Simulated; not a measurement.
Starting structure for the (110) surface of zinc-blende InN (a metastable polymorph) in its 1x1 cell (cut with top plane In + N, bottom plane In + N), outermost plane spacing 1.79 Å in the ideal cut.

```
CELL_PARAMETERS angstrom
      3.57012     0.00000     0.00000
      0.00000     5.04891     0.00000
      0.00000     0.00000    27.00000
ATOMIC_POSITIONS crystal
  In 0.50000 0.50000 0.30166
  N  0.00000 0.75000 0.30166
  In 0.00000 0.00000 0.36777
  N  0.50000 0.25000 0.36777
  In 0.50000 0.50000 0.43389
  N  0.00000 0.75000 0.43389
  In 0.00000 0.00000 0.50000
  N  0.50000 0.25000 0.50000
  In 0.50000 0.50000 0.56611
  N  0.00000 0.75000 0.56611
  In 0.00000 0.00000 0.63223
  N  0.50000 0.25000 0.63223
  In 0.50000 0.50000 0.69834
  N  0.00000 0.75000 0.69834
```

Method: PBE (plane waves to 420 eV, PAW).

Slab: 14 atoms, In7N7, 10.7 Å thick at the start; k 7x5x1, smearing 0.025 eV, dipole-corrected; all atoms relaxed; symmetry of the start imposed; no spin, no spin-orbit, no U.

### Question
Which atoms move most when this structure relaxes, how far, and what energy is gained?

### Answer
the energy falls by 0.60 eV. Moves over a fifth of the largest (Å, atoms counted from 1):

```json
[
 {"atom": "In1", "Δx": "0.00", "Δy": "0.20", "Δz": "0.20"},
 {"atom": "In13", "Δx": "0.00", "Δy": "0.20", "Δz": "-0.20"}
]
```

Path of the relaxation:

```json
[
 {"step": "1", "E − E_final (eV)": "0.595"},
 {"step": "2", "E − E_final (eV)": "0.060"},
 {"step": "3", "E − E_final (eV)": "0.003"},
 {"step": "4", "E − E_final (eV)": "0.000"},
 {"step": "5", "E − E_final (eV)": "0.000"}
]
```
